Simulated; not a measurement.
An input for (SrTiO3)4/(KTaO3)4 cubic perovskite (001) superlattice on KTaO3 -1.0% (untilted, as the cell's symmetry holds it, where a distortion can lie lower):

Input:
```yaml
crystal:
  lattice:
    - [3.984350315, 0.0, 0.0]
    - [0.0, 3.984350315, 0.0]
    - [0.0, 0.0, 31.810968229]
  atoms:
    - { symbol: Sr, position: [0.0, 0.0, 0.0] }
    - { symbol: O, position: [0.5, 0.5, 0.0] }
    - { symbol: Ti, position: [0.5, 0.5, 0.0612992] }
    - { symbol: O, position: [0.5, 0.0, 0.0612992] }
    - { symbol: O, position: [0.0, 0.5, 0.0612992] }
    - { symbol: Sr, position: [0.0, 0.0, 0.1225984] }
    - { symbol: O, position: [0.5, 0.5, 0.1225984] }
    - { symbol: Ti, position: [0.5, 0.5, 0.1838976] }
    - { symbol: O, position: [0.5, 0.0, 0.1838976] }
    - { symbol: O, position: [0.0, 0.5, 0.1838976] }
    - { symbol: Sr, position: [0.0, 0.0, 0.2451968] }
    - { symbol: O, position: [0.5, 0.5, 0.2451968] }
    - { symbol: Ti, position: [0.5, 0.5, 0.306496] }
    - { symbol: O, position: [0.5, 0.0, 0.306496] }
    - { symbol: O, position: [0.0, 0.5, 0.306496] }
    - { symbol: Sr, position: [0.0, 0.0, 0.3677952] }
    - { symbol: O, position: [0.5, 0.5, 0.3677952] }
    - { symbol: Ti, position: [0.5, 0.5, 0.4290944] }
    - { symbol: O, position: [0.5, 0.0, 0.4290944] }
    - { symbol: O, position: [0.0, 0.5, 0.4290944] }
    - { symbol: K, position: [0.0, 0.0, 0.4915944] }
    - { symbol: O, position: [0.5, 0.5, 0.4915944] }
    - { symbol: Ta, position: [0.5, 0.5, 0.5552952] }
    - { symbol: O, position: [0.5, 0.0, 0.5552952] }
    - { symbol: O, position: [0.0, 0.5, 0.5552952] }
    - { symbol: K, position: [0.0, 0.0, 0.618996] }
    - { symbol: O, position: [0.5, 0.5, 0.618996] }
    - { symbol: Ta, position: [0.5, 0.5, 0.6826968] }
    - { symbol: O, position: [0.5, 0.0, 0.6826968] }
    - { symbol: O, position: [0.0, 0.5, 0.6826968] }
    - { symbol: K, position: [0.0, 0.0, 0.7463976] }
    - { symbol: O, position: [0.5, 0.5, 0.7463976] }
    - { symbol: Ta, position: [0.5, 0.5, 0.8100984] }
    - { symbol: O, position: [0.5, 0.0, 0.8100984] }
    - { symbol: O, position: [0.0, 0.5, 0.8100984] }
    - { symbol: K, position: [0.0, 0.0, 0.8737992] }
    - { symbol: O, position: [0.5, 0.5, 0.8737992] }
    - { symbol: Ta, position: [0.5, 0.5, 0.9375] }
    - { symbol: O, position: [0.5, 0.0, 0.9375] }
    - { symbol: O, position: [0.0, 0.5, 0.9375] }
basis:
  ecutwfc: 420
  ecutrho_ratio: 4
  xc_grid: 2
kpoints:
  mp_grid: { grid: [9, 9, 1] }
hamiltonian:
  xc: pbe
  dispersion: none
  pseudopotentials: { kind: paw }
scf:
  n_extra_bands: 42
  occupations: { method: fermi_dirac, width: 0.05 }
output:
  forces: true
  stress: true
  eigenstates:
    kpoints:
      - [0, 0, 0]
      - [0, 0, 0.5]
      - [0.5, 0.5, 0]
      - [0.5, 0, 0]
      - [0, 0.5, 0]
    e_range: [-4.0, 6.0]
    localisation: true
relax:
  f_tol: 0.02
  max_steps: 60
  cell: { fix: [a, b, angles], stress_tol: 0.08 }
```

Level of theory: PBE (plane waves to 420 eV, PAW). Spin–orbit coupling is left out; the runs are not spin-polarised. Its k-point mesh 9×9×1, Fermi–Dirac width 0.05 eV.

Problem. What does the end of the output print (band table and long remarks left out, numbers rounded to eight decimals)?

Solution. 
```
SCF converged after 6 iterations
Free energy (F): -83730.638436 eV
Harris-Foulkes:  -83730.638436 eV  (|F-HF|=1.46e-11)
Internal energy: -83730.638436 eV  (E = F + TS)
E sigma→0 (E₀):  -83730.638436 eV
Entropy (-TS):   0.000000 eV (0.000 meV/atom)
Fermi energy:    10.060409 eV
--- Per-component energies (eV) ---
  E_band       = -1973.102261
  E_kinetic    = 8755.065331
  E_local      = -19154.941125  (includes V_loc(G=0)·N_el)
  E_nonlocal   = 2073.430201
  E_hartree    = 6748.396969
  E_xc         = -4284.616185
  E_vxc        = -4892.629940  (∫ρ·V_xc dr)
  E_paw        = -55464.133592  (= ΣΔE_a)
  E_vpaw       = -2250.880550  (= ΣTr[D̂ρ^β])
  E_aug_tail   = 0.059572  (compensation charges beyond the density's cutoff)
  E_ewald      = -22403.899606
  E_smearing   = 0.000000  (= −TS)
  E_closure    = 0.000000  (closes the sum)
  Σ components = -83730.638436   (vs F -83730.638436, Δ=0.00e0)
--- Forces (eV/Å), atoms counted from 1 ---
  atom   1  Sr     0.00000000     0.00000000     0.00170322
  atom   2  O     0.00000000    0.00000000    -0.00428619
  atom   3  Ti     0.00000000     0.00000000     0.00570052
  atom   4  O     0.00000000    0.00000000    -0.00389607
  atom   5  O      0.00000000     0.00000000    -0.00389607
  atom   6  Sr     0.00000000     0.00000000     0.00123232
  atom   7  O      0.00000000     0.00000000     0.00225836
  atom   8  Ti     0.00000000     0.00000000     0.00821703
  atom   9  O     0.00000000    0.00000000    -0.00467549
  atom  10  O      0.00000000     0.00000000    -0.00467549
  atom  11  Sr    0.00000000    0.00000000    -0.00675054
  atom  12  O      0.00000000     0.00000000     0.01167131
  atom  13  Ti     0.00000000     0.00000000     0.00956290
  atom  14  O     0.00000000    0.00000000    -0.00541589
  atom  15  O      0.00000000     0.00000000    -0.00541589
  atom  16  Sr     0.00000000     0.00000000     0.01087503
  atom  17  O     0.00000000    0.00000000    -0.01366512
  atom  18  Ti     0.00000000     0.00000000     0.00740769
  atom  19  O     0.00000000    0.00000000    -0.00284396
  atom  20  O      0.00000000     0.00000000    -0.00284396
  atom  21  K      0.00000000     0.00000000     0.00204476
  atom  22  O     0.00000000    0.00000000    -0.00044902
  atom  23  Ta    0.00000000    0.00000000    -0.00072584
  atom  24  O      0.00000000     0.00000000    -0.00052955
  atom  25  O     0.00000000    0.00000000    -0.00052955
  atom  26  K     0.00000000    0.00000000    -0.00040371
  atom  27  O      0.00000000     0.00000000     0.00354049
  atom  28  Ta    0.00000000    0.00000000    -0.00140449
  atom  29  O      0.00000000     0.00000000    -0.00002970
  atom  30  O     0.00000000    0.00000000    -0.00002970
  atom  31  K     0.00000000    0.00000000    -0.00191134
  atom  32  O      0.00000000     0.00000000     0.00285256
  atom  33  Ta    0.00000000    0.00000000    -0.00042248
  atom  34  O      0.00000000     0.00000000    -0.00103199
  atom  35  O     0.00000000    0.00000000    -0.00103199
  atom  36  K     0.00000000    0.00000000    -0.00304725
  atom  37  O      0.00000000     0.00000000     0.00362844
  atom  38  Ta     0.00000000     0.00000000     0.00502933
  atom  39  O      0.00000000     0.00000000    -0.00285921
  atom  40  O     0.00000000    0.00000000    -0.00285921
  max |Σ_I F_I| component: 9.43e-5 eV/Å
--- Stress (GPa, compression-positive) ---
       -0.070758       0.000000       0.000000
        0.000000      -0.070758       0.000000
        0.000000       0.000000       0.056303
  P = ⅓ Tr σ = -0.0284 GPa (-0.284 kbar)
--- Relaxed structure (8 steps of the walk, 8 accepted, 1 SCFs on fresh bases) ---
  F+E_penalty+E_count = -83730.63843614 eV   max|allowed force component| = 1.367e-2 eV/Å   (the final SCF, on the basis selected at the relaxed cell)
  cell:  # Å, volume = 508.2001 Å³
    - [3.98435031, 0.0, 0.0]
    - [0.0, 3.98435031, 0.0]
    - [0.0, 0.0, 32.01250895]
  atoms:
    - { symbol: Sr, position: [0.0, 0.0, 0.00389705] }
    - { symbol: O, position: [0.50000000, 0.50000000, -0.00106350] }
    - { symbol: Ti, position: [0.50000000, 0.50000000, 0.06306447] }
    - { symbol: O, position: [0.50000000, 0.0, 0.06049140] }
    - { symbol: O, position: [0.0, 0.50000000, 0.06049140] }
    - { symbol: Sr, position: [0.0, 0.0, 0.12495654] }
    - { symbol: O, position: [0.50000000, 0.50000000, 0.12162121] }
    - { symbol: Ti, position: [0.50000000, 0.50000000, 0.18592873] }
    - { symbol: O, position: [0.50000000, 0.0, 0.18302283] }
    - { symbol: O, position: [0.0, 0.50000000, 0.18302283] }
    - { symbol: Sr, position: [0.0, 0.0, 0.24748816] }
    - { symbol: O, position: [0.50000000, 0.50000000, 0.24432001] }
    - { symbol: Ti, position: [0.50000000, 0.50000000, 0.30843244] }
    - { symbol: O, position: [0.50000000, 0.0, 0.30551347] }
    - { symbol: O, position: [0.0, 0.50000000, 0.30551347] }
    - { symbol: Sr, position: [0.0, 0.0, 0.37066544] }
    - { symbol: O, position: [0.50000000, 0.50000000, 0.36701956] }
    - { symbol: Ti, position: [0.50000000, 0.50000000, 0.42972028] }
    - { symbol: O, position: [0.50000000, 0.0, 0.42640095] }
    - { symbol: O, position: [0.0, 0.50000000, 0.42640095] }
    - { symbol: K, position: [0.0, 0.0, 0.48887020] }
    - { symbol: O, position: [0.50000000, 0.50000000, 0.49272686] }
    - { symbol: Ta, position: [0.50000000, 0.50000000, 0.55267220] }
    - { symbol: O, position: [0.50000000, 0.0, 0.55614921] }
    - { symbol: O, position: [0.0, 0.50000000, 0.55614921] }
    - { symbol: K, position: [0.0, 0.0, 0.61766523] }
    - { symbol: O, position: [0.50000000, 0.50000000, 0.62014281] }
    - { symbol: Ta, position: [0.50000000, 0.50000000, 0.68002740] }
    - { symbol: O, position: [0.50000000, 0.0, 0.68357236] }
    - { symbol: O, position: [0.0, 0.50000000, 0.68357236] }
    - { symbol: K, position: [0.0, 0.0, 0.74510576] }
    - { symbol: O, position: [0.50000000, 0.50000000, 0.74756096] }
    - { symbol: Ta, position: [0.50000000, 0.50000000, 0.80749659] }
    - { symbol: O, position: [0.50000000, 0.0, 0.81099510] }
    - { symbol: O, position: [0.0, 0.50000000, 0.81099510] }
    - { symbol: K, position: [0.0, 0.0, 0.87190183] }
    - { symbol: O, position: [0.50000000, 0.50000000, 0.87494693] }
    - { symbol: Ta, position: [0.50000000, 0.50000000, 0.93559634] }
    - { symbol: O, position: [0.50000000, 0.0, 0.93941694] }
    - { symbol: O, position: [0.0, 0.50000000, 0.93941694] }
```

Cost: roughly 30 core-minutes.
